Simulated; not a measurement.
## A computed series for GaNi3: element substitutions

The parent structure is GaNi3 in the Cu3Au type structure (space group Pm-3m, No. 221; a = 3.5294 Å; weakly ferromagnetic in PBEsol, with a moment sensitive to the mesh, whereas the real compound is a paramagnet).

Each row replaces one element on all its sites; cell and atoms are relaxed.

The values are results of PBEsol (plane waves to 420 eV, PAW, no spin-orbit coupling), not measurements.

Candidates:
(a) Ni → Be
(b) Ga → Al
(c) Ga → Ge

Base values:

```
Item               Result
---------------  --------
Volume per atom  10.99 Å³
```

**Question.** Order them by volume per atom, highest first.

**Answer.** (c) Ga → Ge (10.95 Å³), (b) Ga → Al (10.90 Å³), (a) Ni → Be (10.27 Å³)

Other magnetic orders, which the real material may have, were not ruled out. No phonon test of stability was made. As relaxed here, Be3Ga is a hypothetical phase, not in the database extracts checked. For Ni3Ge in this form, whether it has been made was not checked. Starting moments died away, wholly or in part, for Ga → Ge; another magnetic solution may exist. Spin-polarised in the final run: base and AlNi3; the other runs are not.

The program is a quantum-chemistry and plane-wave code.
